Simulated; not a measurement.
The complex Ti vacancy + C vacancy in rock-salt TiC (the Ti site; C 2.17 Å away) and its isolated parts, neutral cells.

All values below come from PBE, PAW (plane waves to 420 eV). Set-up: 64-site cell; 4×4×4 shifted k-points; no Hubbard U; finite-size errors of tenths of an eV; the relaxation kept the symmetry of the starting site.

```tsv
defect	charge	E_f, elements as references (eV)
Ti vacancy	0	8.56
C vacancy	0	0.56
```

Question: Is the neutral complex bound, and by how much?

Answer: The complex has E_f = 7.74 eV: 8.56 + 0.56 − (7.74) = 1.38 eV, bound.
